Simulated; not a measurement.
A periodic model of liquid or glassy (it is in mid-quench) alumina (Al96O144): The frame is taken from the quench, at a set temperature of 1350 K (mean kinetic temperature of the ramp that ends there 1638 K), run with the CHGNet potential and a short-range wall. O atoms were pushed apart under 1.9 Å during the dynamics, to hinder bonds among them. The volume is set by the preparation, not predicted. It is a model cell: composition and starting density were chosen by hand, and all elements were melted together. The stretch lasted under a few ps.

```yaml
crystal:
  lattice:
    - [13.95564, 0.00000, 0.00000]
    - [0.00000, 13.95564, 0.00000]
    - [0.00000, 0.00000, 13.95564]
  atoms:
    - { symbol: Al, position: [0.84094, 0.22353, 0.40369] }
    - { symbol: Al, position: [0.42148, 0.89439, 0.50753] }
    - { symbol: Al, position: [0.21034, 0.74667, 0.01192] }
    - { symbol: Al, position: [0.36836, 0.94564, 0.28176] }
    - { symbol: Al, position: [0.32320, 0.74704, 0.58396] }
    - { symbol: Al, position: [0.10859, 0.42074, 0.01719] }
    - { symbol: Al, position: [0.02247, 0.25678, 0.52537] }
    - { symbol: Al, position: [0.60424, 0.84281, 0.96367] }
    - { symbol: Al, position: [0.87867, 0.35314, 0.01410] }
    - { symbol: Al, position: [0.67617, 0.54893, 0.47073] }
    - { symbol: Al, position: [0.86084, 0.87019, 0.22724] }
    - { symbol: Al, position: [0.63773, 0.87877, 0.58285] }
    - { symbol: Al, position: [0.30234, 0.91283, 0.09873] }
    - { symbol: Al, position: [0.01217, 0.83348, 0.79111] }
    - { symbol: Al, position: [0.05979, 0.59519, 0.22527] }
    - { symbol: Al, position: [0.49389, 0.33456, 0.65363] }
    - { symbol: Al, position: [0.68960, 0.34687, 0.54331] }
    - { symbol: Al, position: [0.01470, 0.86670, 0.40504] }
    - { symbol: Al, position: [0.52223, 0.08782, 0.35616] }
    - { symbol: Al, position: [0.80497, 0.91604, 0.84857] }
    - { symbol: Al, position: [0.27051, 0.35391, 0.63199] }
    - { symbol: Al, position: [0.00667, 0.36681, 0.31812] }
    - { symbol: Al, position: [0.85978, 0.09757, 0.96008] }
    - { symbol: Al, position: [0.35770, 0.72303, 0.37657] }
    - { symbol: Al, position: [0.50066, 0.57913, 0.61230] }
    - { symbol: Al, position: [0.80325, 0.77600, 0.45218] }
    - { symbol: Al, position: [0.23996, 0.09055, 0.65929] }
    - { symbol: Al, position: [0.97102, 0.25333, 0.86177] }
    - { symbol: Al, position: [0.38579, 0.63238, 0.93903] }
    - { symbol: Al, position: [0.45984, 0.80041, 0.11363] }
    - { symbol: Al, position: [0.86534, 0.58781, 0.10228] }
    - { symbol: Al, position: [0.29266, 0.56356, 0.50686] }
    - { symbol: Al, position: [0.36287, 0.11061, 0.15884] }
    - { symbol: Al, position: [0.88753, 0.25716, 0.19992] }
    - { symbol: Al, position: [0.36370, 0.26105, 0.79882] }
    - { symbol: Al, position: [0.02753, 0.05952, 0.57720] }
    - { symbol: Al, position: [0.11507, 0.67336, 0.46410] }
    - { symbol: Al, position: [0.43969, 0.09064, 0.96375] }
    - { symbol: Al, position: [0.66463, 0.76506, 0.17482] }
    - { symbol: Al, position: [0.44049, 0.03515, 0.77847] }
    - { symbol: Al, position: [0.51934, 0.28580, 0.05216] }
    - { symbol: Al, position: [0.85710, 0.05369, 0.71833] }
    - { symbol: Al, position: [0.75812, 0.37391, 0.78408] }
    - { symbol: Al, position: [0.60507, 0.32962, 0.37122] }
    - { symbol: Al, position: [0.66543, 0.05730, 0.99036] }
    - { symbol: Al, position: [0.63346, 0.59125, 0.79702] }
    - { symbol: Al, position: [0.97281, 0.63214, 0.77886] }
    - { symbol: Al, position: [0.51609, 0.60586, 0.23587] }
    - { symbol: Al, position: [0.77245, 0.44374, 0.31674] }
    - { symbol: Al, position: [0.65621, 0.19188, 0.67723] }
    - { symbol: Al, position: [0.19298, 0.91484, 0.48759] }
    - { symbol: Al, position: [0.90879, 0.05943, 0.33846] }
    - { symbol: Al, position: [0.27591, 0.42498, 0.87272] }
    - { symbol: Al, position: [0.15485, 0.41187, 0.45392] }
    - { symbol: Al, position: [0.11409, 0.22895, 0.72796] }
    - { symbol: Al, position: [0.19600, 0.76615, 0.31612] }
    - { symbol: Al, position: [0.84270, 0.48401, 0.63682] }
    - { symbol: Al, position: [0.92537, 0.55481, 0.44400] }
    - { symbol: Al, position: [0.06646, 0.05640, 0.81515] }
    - { symbol: Al, position: [0.58727, 0.23925, 0.86046] }
    - { symbol: Al, position: [0.27897, 0.27457, 0.06006] }
    - { symbol: Al, position: [0.87418, 0.50907, 0.88106] }
    - { symbol: Al, position: [0.31249, 0.89057, 0.72331] }
    - { symbol: Al, position: [0.66840, 0.42200, 0.94384] }
    - { symbol: Al, position: [0.30226, 0.63291, 0.16673] }
    - { symbol: Al, position: [0.32129, 0.54089, 0.74386] }
    - { symbol: Al, position: [0.76616, 0.70100, 0.90882] }
    - { symbol: Al, position: [0.09364, 0.97828, 0.03752] }
    - { symbol: Al, position: [0.91131, 0.89797, 0.01485] }
    - { symbol: Al, position: [0.79344, 0.62307, 0.29768] }
    - { symbol: Al, position: [0.80202, 0.05924, 0.15823] }
    - { symbol: Al, position: [0.17709, 0.90860, 0.88461] }
    - { symbol: Al, position: [0.18659, 0.11074, 0.43490] }
    - { symbol: Al, position: [0.22992, 0.26108, 0.29307] }
    - { symbol: Al, position: [0.16324, 0.69954, 0.70537] }
    - { symbol: Al, position: [0.02690, 0.15218, 0.21249] }
    - { symbol: Al, position: [0.85410, 0.89737, 0.61938] }
    - { symbol: Al, position: [0.64613, 0.87853, 0.32812] }
    - { symbol: Al, position: [0.41105, 0.84213, 0.89475] }
    - { symbol: Al, position: [0.63529, 0.60644, 0.03822] }
    - { symbol: Al, position: [0.52316, 0.77841, 0.74493] }
    - { symbol: Al, position: [0.96830, 0.72341, 0.59432] }
    - { symbol: Al, position: [0.40921, 0.24647, 0.44768] }
    - { symbol: Al, position: [0.38856, 0.43237, 0.32711] }
    - { symbol: Al, position: [0.70991, 0.03076, 0.46774] }
    - { symbol: Al, position: [0.66778, 0.17547, 0.21449] }
    - { symbol: Al, position: [0.11320, 0.48143, 0.79811] }
    - { symbol: Al, position: [0.20714, 0.42268, 0.18394] }
    - { symbol: Al, position: [0.77062, 0.66490, 0.66485] }
    - { symbol: Al, position: [0.67950, 0.37439, 0.14808] }
    - { symbol: Al, position: [0.55401, 0.69377, 0.42072] }
    - { symbol: Al, position: [0.15073, 0.99605, 0.25739] }
    - { symbol: Al, position: [0.87316, 0.26636, 0.66236] }
    - { symbol: Al, position: [0.42293, 0.47700, 0.11453] }
    - { symbol: Al, position: [0.05238, 0.79018, 0.18712] }
    - { symbol: Al, position: [0.52764, 0.07873, 0.57643] }
    - { symbol: O, position: [0.61444, 0.24997, 0.13057] }
    - { symbol: O, position: [0.16377, 0.37559, 0.30555] }
    - { symbol: O, position: [0.40250, 0.14749, 0.84547] }
    - { symbol: O, position: [0.77647, 0.09914, 0.04473] }
    - { symbol: O, position: [0.10446, 0.67608, 0.31210] }
    - { symbol: O, position: [0.25698, 0.09556, 0.53288] }
    - { symbol: O, position: [0.62234, 0.42778, 0.47604] }
    - { symbol: O, position: [0.88552, 0.48512, 0.01455] }
    - { symbol: O, position: [0.82839, 0.66267, 0.40663] }
    - { symbol: O, position: [0.68707, 0.06048, 0.18437] }
    - { symbol: O, position: [0.42558, 0.18574, 0.04676] }
    - { symbol: O, position: [0.16398, 0.16884, 0.33270] }
    - { symbol: O, position: [0.69184, 0.26431, 0.79163] }
    - { symbol: O, position: [0.75821, 0.93904, 0.53846] }
    - { symbol: O, position: [0.33554, 0.38356, 0.75712] }
    - { symbol: O, position: [0.88451, 0.37424, 0.32958] }
    - { symbol: O, position: [0.76992, 0.34467, 0.64865] }
    - { symbol: O, position: [0.89383, 0.64006, 0.67248] }
    - { symbol: O, position: [0.92679, 0.48186, 0.55221] }
    - { symbol: O, position: [0.44084, 0.76641, 0.48812] }
    - { symbol: O, position: [0.52872, 0.95538, 0.56321] }
    - { symbol: O, position: [0.52733, 0.80478, 0.88138] }
    - { symbol: O, position: [0.18542, 0.58171, 0.76382] }
    - { symbol: O, position: [0.74936, 0.55490, 0.59584] }
    - { symbol: O, position: [0.46607, 0.13392, 0.47251] }
    - { symbol: O, position: [0.95020, 0.18063, 0.31840] }
    - { symbol: O, position: [0.37368, 0.83495, 0.02497] }
    - { symbol: O, position: [0.13301, 0.02295, 0.92544] }
    - { symbol: O, position: [0.79328, 0.16053, 0.69450] }
    - { symbol: O, position: [0.00556, 0.51219, 0.83166] }
    - { symbol: O, position: [0.25728, 0.75953, 0.69622] }
    - { symbol: O, position: [0.80898, 0.09207, 0.40360] }
    - { symbol: O, position: [0.27462, 0.50063, 0.62777] }
    - { symbol: O, position: [0.52125, 0.10100, 0.70914] }
    - { symbol: O, position: [0.65726, 0.62486, 0.35235] }
    - { symbol: O, position: [0.42418, 0.36662, 0.05861] }
    - { symbol: O, position: [0.49002, 0.56598, 0.04812] }
    - { symbol: O, position: [0.77415, 0.86087, 0.33930] }
    - { symbol: O, position: [0.46177, 0.65482, 0.33922] }
    - { symbol: O, position: [0.33172, 0.50217, 0.40871] }
    - { symbol: O, position: [0.62961, 0.46610, 0.82006] }
    - { symbol: O, position: [0.87560, 0.63820, 0.87521] }
    - { symbol: O, position: [0.08956, 0.19282, 0.85129] }
    - { symbol: O, position: [0.75186, 0.76524, 0.57581] }
    - { symbol: O, position: [0.43069, 0.85916, 0.69666] }
    - { symbol: O, position: [0.14484, 0.78872, 0.92451] }
    - { symbol: O, position: [0.94968, 0.81988, 0.68205] }
    - { symbol: O, position: [0.10654, 0.48976, 0.14010] }
    - { symbol: O, position: [0.07053, 0.14572, 0.50459] }
    - { symbol: O, position: [0.95899, 0.01761, 0.00407] }
    - { symbol: O, position: [0.80047, 0.52743, 0.21047] }
    - { symbol: O, position: [0.49288, 0.29033, 0.78086] }
    - { symbol: O, position: [0.31314, 0.01082, 0.72195] }
    - { symbol: O, position: [0.90497, 0.29721, 0.77530] }
    - { symbol: O, position: [0.15663, 0.70067, 0.13340] }
    - { symbol: O, position: [0.13420, 0.85994, 0.24515] }
    - { symbol: O, position: [0.07028, 0.71864, 0.77861] }
    - { symbol: O, position: [0.89534, 0.23702, 0.51075] }
    - { symbol: O, position: [0.26859, 0.70078, 0.48340] }
    - { symbol: O, position: [0.47686, 0.35765, 0.40711] }
    - { symbol: O, position: [0.57478, 0.13375, 0.92990] }
    - { symbol: O, position: [0.49842, 0.46763, 0.65322] }
    - { symbol: O, position: [0.55680, 0.64258, 0.70964] }
    - { symbol: O, position: [0.57208, 0.83060, 0.24649] }
    - { symbol: O, position: [0.97277, 0.81677, 0.27142] }
    - { symbol: O, position: [0.73540, 0.83300, 0.91773] }
    - { symbol: O, position: [0.36452, 0.04161, 0.05552] }
    - { symbol: O, position: [0.61628, 0.80321, 0.43473] }
    - { symbol: O, position: [0.27186, 0.02699, 0.21105] }
    - { symbol: O, position: [0.30350, 0.51282, 0.14717] }
    - { symbol: O, position: [0.11981, 0.79635, 0.43030] }
    - { symbol: O, position: [0.57820, 0.96572, 0.01339] }
    - { symbol: O, position: [0.95945, 0.67143, 0.15662] }
    - { symbol: O, position: [0.00501, 0.98670, 0.37673] }
    - { symbol: O, position: [0.09373, 0.93951, 0.78401] }
    - { symbol: O, position: [0.28700, 0.68051, 0.27926] }
    - { symbol: O, position: [0.16386, 0.53170, 0.47843] }
    - { symbol: O, position: [0.45575, 0.06024, 0.25502] }
    - { symbol: O, position: [0.08371, 0.94120, 0.53275] }
    - { symbol: O, position: [0.17600, 0.34181, 0.08349] }
    - { symbol: O, position: [0.09290, 0.71371, 0.60467] }
    - { symbol: O, position: [0.98655, 0.65279, 0.48814] }
    - { symbol: O, position: [0.16408, 0.36459, 0.75195] }
    - { symbol: O, position: [0.91436, 0.01285, 0.61335] }
    - { symbol: O, position: [0.67167, 0.37988, 0.27905] }
    - { symbol: O, position: [0.29071, 0.89356, 0.84739] }
    - { symbol: O, position: [0.57218, 0.61075, 0.50793] }
    - { symbol: O, position: [0.86857, 0.99369, 0.25016] }
    - { symbol: O, position: [0.88182, 0.22695, 0.94222] }
    - { symbol: O, position: [0.61147, 0.29207, 0.62129] }
    - { symbol: O, position: [0.00393, 0.34303, 0.97581] }
    - { symbol: O, position: [0.08991, 0.04205, 0.16434] }
    - { symbol: O, position: [0.31189, 0.22256, 0.37828] }
    - { symbol: O, position: [0.59307, 0.77593, 0.07173] }
    - { symbol: O, position: [0.90112, 0.83747, 0.49223] }
    - { symbol: O, position: [0.80873, 0.48906, 0.41579] }
    - { symbol: O, position: [0.62269, 0.99628, 0.38445] }
    - { symbol: O, position: [0.61364, 0.83292, 0.68487] }
    - { symbol: O, position: [0.01611, 0.86296, 0.05507] }
    - { symbol: O, position: [0.91177, 0.84494, 0.88066] }
    - { symbol: O, position: [0.04526, 0.35057, 0.43573] }
    - { symbol: O, position: [0.57980, 0.33186, 0.94897] }
    - { symbol: O, position: [0.80169, 0.31954, 0.10966] }
    - { symbol: O, position: [0.26351, 0.21957, 0.71503] }
    - { symbol: O, position: [0.77774, 0.22101, 0.26194] }
    - { symbol: O, position: [0.29737, 0.84062, 0.36952] }
    - { symbol: O, position: [0.29823, 0.30135, 0.92965] }
    - { symbol: O, position: [0.19851, 0.98884, 0.37756] }
    - { symbol: O, position: [0.20395, 0.33235, 0.53592] }
    - { symbol: O, position: [0.81833, 0.49118, 0.76135] }
    - { symbol: O, position: [0.80007, 0.92986, 0.72726] }
    - { symbol: O, position: [0.40506, 0.29505, 0.56730] }
    - { symbol: O, position: [0.60073, 0.19161, 0.32544] }
    - { symbol: O, position: [0.77448, 0.63921, 0.02475] }
    - { symbol: O, position: [0.75218, 0.02652, 0.89030] }
    - { symbol: O, position: [0.38353, 0.63718, 0.61970] }
    - { symbol: O, position: [0.29316, 0.64907, 0.02952] }
    - { symbol: O, position: [0.19293, 0.90216, 0.06214] }
    - { symbol: O, position: [0.42530, 0.68495, 0.16348] }
    - { symbol: O, position: [0.90901, 0.15089, 0.15160] }
    - { symbol: O, position: [0.45818, 0.97429, 0.89237] }
    - { symbol: O, position: [0.66252, 0.47146, 0.06581] }
    - { symbol: O, position: [0.72015, 0.68541, 0.77046] }
    - { symbol: O, position: [0.17496, 0.47547, 0.92259] }
    - { symbol: O, position: [0.71352, 0.27995, 0.44732] }
    - { symbol: O, position: [0.99304, 0.52959, 0.32704] }
    - { symbol: O, position: [0.03158, 0.26819, 0.64868] }
    - { symbol: O, position: [0.78017, 0.73486, 0.23100] }
    - { symbol: O, position: [0.01568, 0.28303, 0.20550] }
    - { symbol: O, position: [0.10836, 0.08898, 0.68685] }
    - { symbol: O, position: [0.31832, 0.36072, 0.25710] }
    - { symbol: O, position: [0.37485, 0.52857, 0.87361] }
    - { symbol: O, position: [0.93899, 0.08282, 0.81310] }
    - { symbol: O, position: [0.48880, 0.47984, 0.22963] }
    - { symbol: O, position: [0.63031, 0.63758, 0.17158] }
    - { symbol: O, position: [0.29114, 0.21608, 0.17254] }
    - { symbol: O, position: [0.63528, 0.64704, 0.92516] }
    - { symbol: O, position: [0.42445, 0.96262, 0.39932] }
    - { symbol: O, position: [0.78783, 0.38395, 0.90670] }
    - { symbol: O, position: [0.36920, 0.85078, 0.19972] }
    - { symbol: O, position: [0.65610, 0.11992, 0.54839] }
    - { symbol: O, position: [0.82797, 0.91173, 0.09579] }
    - { symbol: O, position: [0.29416, 0.87738, 0.57149] }
    - { symbol: O, position: [0.37973, 0.71025, 0.84650] }
```

Level of theory: PBE, scalar-relativistic without spin-orbit coupling (plane waves to 420 eV, PAW). Sampling: the zone centre alone; Fermi-Dirac width 0.1 eV; no spin polarisation.

**Question.** What static pressure (without the ions' kinetic part) does the frame have on this sampling and cutoff?

**Answer.** -0.28 GPa

**Question.** Which atoms bear the largest forces, and how large is the r.m.s. force component?

**Answer.** O127 (5.92 eV/Å along [0.77, 0.63, -0.08]), Al13 (5.76 eV/Å along [0.70, 0.65, 0.29]), O108 (5.65 eV/Å along [-0.80, -0.20, -0.57]), O192 (5.33 eV/Å along [-0.37, 0.69, 0.62]), Al95 (5.28 eV/Å along [0.11, -0.41, -0.90]), Al49 (5.27 eV/Å along [0.45, -0.59, -0.66]), Al80 (5.03 eV/Å along [-0.27, -0.20, 0.94]), Al75 (5.02 eV/Å along [-0.57, -0.82, 0.05]). The r.m.s. component is 1.63 eV/Å.
